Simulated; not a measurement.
How the cohesive energy of TiSi (model structure, started from the CsCl type, Pm-3m, No. 221, 2 atoms in the cell) moves with the method

No measured value is used here.

```
level (code)           value (eV/atom)  cell (Å³/atom)
---------------------  ---------------  --------------
LDA                         …           14.22
PBE                         …           15.10
PBEsol                   5.74           14.61
PBE-D3(BJ)               5.75           14.39
r²SCAN                   4.90           14.90
r²SCAN+rVV10             5.11           14.80
```

Question: Some entries are withheld; supply them.

Answer: 
- LDA, value (eV/atom): 6.23
- PBE, value (eV/atom): 5.19

Each level is taken at its own relaxed cell. Energies are counted from free, spin-polarised atoms. Under PBE and r²SCAN the Ti atom came out with 4 μB (3d³4s¹), whereas the real atom's ground state is the 3d²4s² triplet with 2 μB. Cutoffs differ between the levels. The program's density-functional and Hartree–Fock values are scalar-relativistic unless marked +SOC, with PAW data made under PBE.

A model structure was made by putting elements into a prototype or built by hand; it is no filed structure, need not be a known phase, and can be a saddle point held by its symmetry.
